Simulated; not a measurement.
**NaF: response to strain**

The parent structure is NaF in the rock salt structure (space group Fm-3m, No. 225).

```
CELL_PARAMETERS angstrom
      0.00000     2.35059     2.35059
      2.35059     0.00000     2.35059
      2.35059     2.35059     0.00000
ATOMIC_POSITIONS crystal
  Na 0.00000 0.00000 0.00000
  F  0.50000 0.50000 0.50000
```

Cartesian axes are those of the cell as printed.

Strains are applied to the cell and any free atomic positions relax.

Method: PBE, PAW, 420 eV (no SOC).

Candidates:
(a) uniaxial strain ε_zz = −3.00 %
(b) uniaxial strain ε_zz = −1.50 %
(c) uniaxial strain ε_zz = −2.50 %

Notes on the quantities. energy relative to the base: free energy F.

Problem. Order them by energy relative to the base, highest first.

Solution. (a) uniaxial strain ε_zz = −3.00 % (+3.8 meV/atom), (c) uniaxial strain ε_zz = −2.50 % (+2.6 meV/atom), (b) uniaxial strain ε_zz = −1.50 % (+0.9 meV/atom)

Whether these cells are dynamically stable was not tested.
